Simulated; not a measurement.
Given:

```
Ge
1.0
    0.00000     2.75257     2.90176
    2.75257     0.00000     2.90176
    2.75257     2.75257     0.00000
Ge
2
Cartesian
  0.00000   0.00000   0.00000
  1.37628   1.37628   1.45088
```

Computed with PBE with spin-orbit coupling, rigid bands (plane waves, PAW). Condition of this run: biaxial stress in (001) of 4.2 GPa (compression positive) (the target of the relaxation). Geometry: cell and atoms relaxed with PBEsol, then loaded as said.

### Question
Is this a good metal at this level?

### Answer
No. No gap shows, but r2SCAN opens one on the same cell, so the missing gap may be the functional's error (that test had no spin-orbit coupling). N(E_F) = 0.0111 states/eV a cell at 300 K and the Drude plasma energy along the best axis is 0.28 eV, far under that of a simple or noble metal (more than ten times).
